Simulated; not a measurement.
Start from GeTe (space group R3m, No. 160; layered).

```
CELL_PARAMETERS angstrom
      2.09351     1.20869     3.68680
     -2.09351     1.20869     3.68680
      0.00000    -2.41737     3.68680
ATOMIC_POSITIONS crystal
  Ge 0.23184 0.23184 0.23184
  Te 0.76816 0.76816 0.76816
```

Cartesian axes are those of the cell as printed.

Calculations: Kohn–Sham DFT with the r2SCAN functional, run with PAW and 500 eV plane waves, no spin-orbit coupling.

Strains are applied to the cell and any free atomic positions relax; under biaxial strain the out-of-plane vector relaxes too.

One change was made to it. Results:

The pressure (mean of the normal stresses, compression positive) goes from zero to -1.96 GPa; the energy rises by 18 meV/atom.

Question: Name the change that was made.
(A) uniaxial strain ε_xx = −2.08 %
(B) biaxial strain +3.49 %, plane normal [001], relaxed out of plane
(C) isotropic strain −1.34 %
(D) uniaxial strain ε_yy = +1.34 %

Answer: B, biaxial strain +3.49 %, plane normal [001], relaxed out of plane. For comparison, the energy relative to the base in the other runs: uniaxial strain ε_yy = +1.34 % gives +1.4 meV/atom; uniaxial strain ε_xx = −2.08 % gives +3.7 meV/atom; isotropic strain −1.34 % gives +5.4 meV/atom.

No phonon test of stability was made. No dispersion term is included, though the crystal is made of layers, chains or molecules, so its spacings can come out too wide.
